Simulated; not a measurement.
The parent structure is ZrSe$_{2}$ in the CdI2 type structure (space group P-3m1, No. 164; a = 3.662 Å, c = 5.842 Å; layered, stacked along the Cartesian z axis).

Perturbation: S takes the place of Se on all its sites; the structure is relaxed again.

Levels (PAW): PBEsol-D3(BJ) (420 eV, no SOC); r2SCAN (500 eV, no spin-orbit coupling); HSE06 (420 eV, spin-orbit coupling left out).

The substituted crystal, ZrS$_{2}$, at one geometry (relaxed with PBEsol-D3(BJ): a = 3.578 Å, c = 5.541 Å), under each level:

```csv
level,band gap,lowest conduction level above the VBM at special points,hole mass
PBEsol-D3(BJ),0.29 eV,L 0.29 eV; M 0.53 eV; A 1.14 eV; Γ 1.22 eV,"0.17 mₑ along c, 2.1 mₑ across (at Γ)"
r2SCAN,0.66 eV,L 0.66 eV; M 0.88 eV; A 1.49 eV; Γ 1.57 eV,"0.19 mₑ along c, 2.2 mₑ across (at Γ)"
HSE06,?,?,–
```

Problem. Give the withheld HSE06 results.

Solution. 
- HSE06, band gap: 1.09 eV
- HSE06, lowest conduction level above the VBM at special points: L 1.09 eV; M 1.30 eV; A 2.02 eV; Γ 2.11 eV

Single points use the geometry relaxed with PBEsol-D3(BJ). HSE06 gaps are upper bounds (no full band path). Effective masses come from finite differences of ±0.01 Å⁻¹. Whether these cells are dynamically stable was not tested. All final runs are without spin polarisation. The zero or small gap of ZrS2 and ZrSe2 can change with the level of theory.
